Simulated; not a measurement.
Step 1 of the relaxation of O interstitial in bcc W, charge 0: positions (Å) and forces (eV/Å). Calculation: PBE, PAW (plane waves to 420 eV). 4×4×4 shifted k-points, no spin polarisation. The relaxation began from host sites. No random moves were made, so the site's symmetry is held. Other starts of this defect can end lower.

```
55
Lattice="9.5529 0.0000 0.0000 0.0000 9.5529 0.0000 0.0000 0.0000 9.5529" Properties=species:S:1:pos:R:3:forces:R:3 pbc="T T T"
W      0.0000     0.0000     0.0000    0.0000   -3.5679   -7.9553
W      1.5921     1.5921     1.5921    7.9553    3.5679    0.0000
W      0.0000     0.0000     3.1843    0.0000   -3.5679    7.9553
W      1.5921     1.5921     4.7764    0.0457    0.0106   -0.0932
W      0.0000     0.0000     6.3686    0.0000   -0.0813    0.0000
W      1.5921     1.5921     7.9607    0.0457    0.0106    0.0932
W      0.0000     3.1843     0.0000    0.0000    1.1388   -0.7193
W      1.5921     4.7764     1.5921    0.0529   -0.0480    0.0000
W      0.0000     3.1843     3.1843    0.0000    1.1388    0.7193
W      1.5921     4.7764     4.7764   -0.0145   -0.0244    0.0516
W      0.0000     3.1843     6.3686    0.0000    0.0779    0.0000
W      1.5921     4.7764     7.9607   -0.0145   -0.0244   -0.0516
W      0.0000     6.3686     0.0000    0.0000    0.0480   -0.0529
W      1.5921     7.9607     1.5921    0.7193   -1.1388    0.0000
W      0.0000     6.3686     3.1843    0.0000    0.0480    0.0529
W      1.5921     7.9607     4.7764    0.1189   -0.2207    0.2415
W      0.0000     6.3686     6.3686    0.0000   -0.0075    0.0000
W      1.5921     7.9607     7.9607    0.1189   -0.2207   -0.2415
W      3.1843     0.0000     0.0000   -0.0932   -0.0106   -0.0457
W      4.7764     1.5921     1.5921    0.0000    0.0813    0.0000
W      3.1843     0.0000     3.1843   -0.0932   -0.0106    0.0457
W      4.7764     1.5921     4.7764    0.0000   -0.0496   -0.0021
W      3.1843     0.0000     6.3686   -0.0021    0.0496    0.0000
W      4.7764     1.5921     7.9607    0.0000   -0.0496    0.0021
W      3.1843     3.1843     0.0000    0.2415    0.2207   -0.1189
W      4.7764     4.7764     1.5921    0.0000    0.0075    0.0000
W      3.1843     3.1843     3.1843    0.2415    0.2207    0.1189
W      4.7764     4.7764     4.7764    0.0000    0.0207    0.0371
W      3.1843     3.1843     6.3686    0.0107    0.0437    0.0000
W      4.7764     4.7764     7.9607    0.0000    0.0207   -0.0371
W      3.1843     6.3686     0.0000    0.0516    0.0244    0.0145
W      4.7764     7.9607     1.5921    0.0000   -0.0779    0.0000
W      3.1843     6.3686     3.1843    0.0516    0.0244   -0.0145
W      4.7764     7.9607     4.7764    0.0000   -0.0437    0.0107
W      3.1843     6.3686     6.3686    0.0371   -0.0207    0.0000
W      4.7764     7.9607     7.9607    0.0000   -0.0437   -0.0107
W      6.3686     0.0000     0.0000    0.0932   -0.0106   -0.0457
W      7.9607     1.5921     1.5921   -7.9553    3.5679    0.0000
W      6.3686     0.0000     3.1843    0.0932   -0.0106    0.0457
W      7.9607     1.5921     4.7764   -0.0457    0.0106   -0.0932
W      6.3686     0.0000     6.3686    0.0021    0.0496    0.0000
W      7.9607     1.5921     7.9607   -0.0457    0.0106    0.0932
W      6.3686     3.1843     0.0000   -0.2415    0.2207   -0.1189
W      7.9607     4.7764     1.5921   -0.0529   -0.0480    0.0000
W      6.3686     3.1843     3.1843   -0.2415    0.2207    0.1189
W      7.9607     4.7764     4.7764    0.0145   -0.0244    0.0516
W      6.3686     3.1843     6.3686   -0.0107    0.0437    0.0000
W      7.9607     4.7764     7.9607    0.0145   -0.0244   -0.0516
W      6.3686     6.3686     0.0000   -0.0516    0.0244    0.0145
W      7.9607     7.9607     1.5921   -0.7193   -1.1388    0.0000
W      6.3686     6.3686     3.1843   -0.0516    0.0244   -0.0145
W      7.9607     7.9607     4.7764   -0.1189   -0.2207    0.2415
W      6.3686     6.3686     6.3686   -0.0371   -0.0207    0.0000
W      7.9607     7.9607     7.9607   -0.1189   -0.2207   -0.2415
O      0.0000     0.7961     1.5921    0.0000    0.0000    0.0000
```

The cell's energy here lies 2.99 eV above the relaxed end, reached after 6 steps.
